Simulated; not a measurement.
An input (PBE/PAW, without spin-orbit coupling, earlier PAW set):

Input:
```yaml
crystal:
  lattice:
    - [4.052975917, 0, 0]
    - [0, 5.7317735098, 0]
    - [0, 0, 20.7317735098]
  atoms:
    - { symbol: Tl, position: [0, 0.25, 0.3617635508] }
    - { symbol: Br, position: [0.5, 0.75, 0.3617635508] }
    - { symbol: Tl, position: [0, 0.75, 0.5] }
    - { symbol: Br, position: [0.5, 1.25, 0.5] }
    - { symbol: Tl, position: [0, 1.25, 0.6382364492] }
    - { symbol: Br, position: [0.5, 1.75, 0.6382364492] }
basis: { ecutwfc: 420, ecutrho_ratio: 4, xc_grid: 2, fft_grid_basis: typed }
kpoints: { mp_grid: { grid: [8, 6, 1] } }
hamiltonian:
  xc: pbe
  dispersion: none
  pseudopotentials: { paw: { folder: ./paw }, kind: paw }
scf: { occupations: { method: fermi_dirac, width: 0.05 }, convergence: { dr2_threshold: 0.0000000006 } }
relax: { f_tol: 0.01, max_steps: 50 }
output: { forces: true, stress: true }
checkpoint: { write: state.ck, write_every: 1000 }
```

Task: Which symmetry and how many k-points will the program report, and about how many plane waves at Γ?

Result: Space group Pmmm (ITA 47) with 8 operations, k-points 20 of 48, and 9451 plane waves at Γ.

Stability against distortions was not tested. The cell was made from TlBr in the CsCl type structure (space group Pm-3m, No. 221) by this change: a free-standing slab of 3 layers (6 atoms, 2 a layer) is cut normal to [110], with 15 Å of vacuum and the in-plane cell held at bulk.
